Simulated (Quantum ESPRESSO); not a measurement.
## Input and output of a self-consistent single point for BN (F-43m, 2 atoms in the cell) (Quantum ESPRESSO)

Method: PBE, PseudoDojo standard norm-conserving (PBE) pseudopotentials (plane waves; Quantum ESPRESSO).

This input was run:

```fortran
&control
    calculation = 'scf'
    prefix = 'run'
    outdir = './work'
    pseudo_dir = './'
    tprnfor = .true.
    tstress = .true.
/
&system
    ibrav = 2
    celldm(1) = 6.83135994
    nat = 2
    ntyp = 2
    ecutwfc = 85
    occupations = 'smearing'
    smearing = 'fermi-dirac'
    degauss = 0.000734986
/
&electrons
    conv_thr = 1e-10
/
ATOMIC_SPECIES
B     10.8100  B.upf
N     14.0070  N.upf
ATOMIC_POSITIONS crystal
B     0.00000000    0.00000000    0.00000000
N     0.25000000    0.25000000    0.25000000
K_POINTS automatic
11 11 11  0 0 0
```

Output (repeated stretches shortened):

```
     G-vector sticks info
     --------------------
     sticks:   dense  smooth     PW     G-vecs:    dense   smooth      PW
     Sum         547     547    169                 8393     8393    1471

     bravais-lattice index     =            2
     lattice parameter (alat)  =       6.8314  a.u.
     unit-cell volume          =      79.7006 (a.u.)^3
     number of atoms/cell      =            2
     number of atomic types    =            2
     number of electrons       =         8.00
     number of Kohn-Sham states=            8
     kinetic-energy cutoff     =      85.0000  Ry
     charge density cutoff     =     340.0000  Ry
     scf convergence threshold =      1.0E-10
     mixing beta               =       0.7000
     number of iterations used =            8  plain     mixing
     Exchange-correlation= PBE
                           (   1   4   3   4   0   0   0)

     crystal axes: (cart. coord. in units of alat)
               a(1) = (  -0.500000   0.000000   0.500000 )
               a(2) = (   0.000000   0.500000   0.500000 )
               a(3) = (  -0.500000   0.500000   0.000000 )

     reciprocal axes: (cart. coord. in units 2 pi/alat)
               b(1) = ( -1.000000 -1.000000  1.000000 )
               b(2) = (  1.000000  1.000000  1.000000 )
               b(3) = ( -1.000000  1.000000 -1.000000 )

     ./B.upf
     Pseudo is Norm-conserving + core correction, Zval =  3.0
     Using radial grid of 1534 points,  4 beta functions with:

     ./N.upf
     Pseudo is Norm-conserving + core correction, Zval =  5.0
     Using radial grid of 1058 points,  4 beta functions with:

     atomic species   valence    mass     pseudopotential
     B                 3.00    10.81000     B ( 1.00)
     N                 5.00    14.00700     N ( 1.00)

     24 Sym. Ops. (no inversion) found

   Cartesian axes

     site n.     atom                  positions (alat units)
         1        B      tau(   1) = (   0.0000000   0.0000000   0.0000000  )
         2        N      tau(   2) = (  -0.2500000   0.2500000   0.2500000  )

     number of k points=    56  Fermi-Dirac smearing, width (Ry)=  0.0007
                       cart. coord. in units 2pi/alat
        k(    1) = (   0.0000000   0.0000000   0.0000000), wk =   0.0015026
        k(    2) = (  -0.0909091   0.0909091  -0.0909091), wk =   0.0120210
        k(    3) = (  -0.1818182   0.1818182  -0.1818182), wk =   0.0120210
   [... 53 lines left out ...]

     Dense  grid:     8393 G-vectors     FFT dimensions: (  30,  30,  30)

     Initial potential from superposition of free atoms

     starting charge       7.9997, renormalised to       8.0000

     Self-consistent Calculation

     iteration #  1     ecut=    85.00 Ry     beta= 0.70
     Davidson diagonalization with overlap
     ethr =  1.00E-02,  avg # of iterations =  3.2

     total energy              =     -26.74497625 Ry
     estimated scf accuracy    <       0.21217933 Ry

     iteration #  2     ecut=    85.00 Ry     beta= 0.70
     Davidson diagonalization with overlap
     ethr =  2.65E-03,  avg # of iterations =  2.0

     total energy              =     -26.78835258 Ry
     estimated scf accuracy    <       0.07905945 Ry

     iteration #  3     ecut=    85.00 Ry     beta= 0.70
     Davidson diagonalization with overlap
     ethr =  9.88E-04,  avg # of iterations =  1.0

     total energy              =     -26.80503908 Ry
     estimated scf accuracy    <       0.00143606 Ry

   [... 3 blocks of this kind left out ...]

     iteration #  7     ecut=    85.00 Ry     beta= 0.70
     Davidson diagonalization with overlap
     ethr =  3.17E-10,  avg # of iterations =  1.7

     total energy              =     -26.80531723 Ry
     estimated scf accuracy    <          4.3E-10 Ry

     iteration #  8     ecut=    85.00 Ry     beta= 0.70
     Davidson diagonalization with overlap
     ethr =  5.44E-12,  avg # of iterations =  2.3

     End of self-consistent calculation

          k = 0.0000 0.0000 0.0000 (  1067 PWs)   bands (ev):

    -9.0540  11.1566  11.1566  11.1566  20.0336  20.0336  20.0336  21.5225

          k =-0.0909 0.0909-0.0909 (  1040 PWs)   bands (ev):

    -8.8530  10.0912  10.9439  10.9439  20.2677  20.3546  20.3546  22.1847

   [... 54 blocks of this kind left out ...]

     the Fermi energy is    14.6677 ev

!    total energy              =     -26.80531723 Ry
     estimated scf accuracy    <          2.2E-11 Ry
     smearing contrib. (-TS)   =       0.00000000 Ry
     internal energy E=F+TS    =     -26.80531723 Ry

     The total energy is F=E-TS. E is the sum of the following terms:
     one-electron contribution =       4.69581580 Ry
     hartree contribution      =       3.58386072 Ry
     xc contribution           =      -8.74420784 Ry
     ewald contribution        =     -26.34078591 Ry

     convergence has been achieved in   8 iterations

     Forces acting on atoms (cartesian axes, Ry/au):

     atom    1 type  1   force =    -0.00000000   -0.00000000    0.00000000
     atom    2 type  2   force =     0.00000000    0.00000000    0.00000000

     Total force =     0.000000     Total SCF correction =     0.000000

          total   stress  (Ry/bohr**3)                   (kbar)     P=       26.75
   0.00018186  -0.00000000  -0.00000000           26.75       -0.00       -0.00
  -0.00000000   0.00018186   0.00000000           -0.00       26.75        0.00
  -0.00000000   0.00000000   0.00018186           -0.00        0.00       26.75

   JOB DONE.
```

The run converged in 8 iterations.

The starting cell has typed, rounded lattice constants, without a prior relaxation at this level.
